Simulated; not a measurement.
Take SiO₂ (space group P3_221, No. 154; a = 4.9490 Å, c = 5.4415 Å) as the base. Axes: x lies along a and z along c of the hexagonal cell.

The values are results of PBEsol (PAW, scalar-relativistic without spin-orbit coupling), not measurements.

Modification: the cell is scaled by 0.9700 in all directions, atoms relaxed at fixed cell.

**Question.** Predict the stress tensor and what it implies for the stiffness.

**Answer.** Stress of the strained cell less that of the base (GPa, compression positive):
```
   3.53    0.00    0.00
   0.00    3.53    0.00
   0.00    0.00    4.55
```

Then B = −ΔP/(ΔV/V₀) with ΔV/V₀ = -0.0873 gives secant stiffness values (nonlinear terms included at this strain): B (at held cell shape, above the free-shape value) ≈ 44 GPa.

As a check, the harmonic strain energy −½ V₀ Δσ:ε is 14 meV/atom; the computed energy rise is 12 meV/atom.

No phonon test of stability was made.
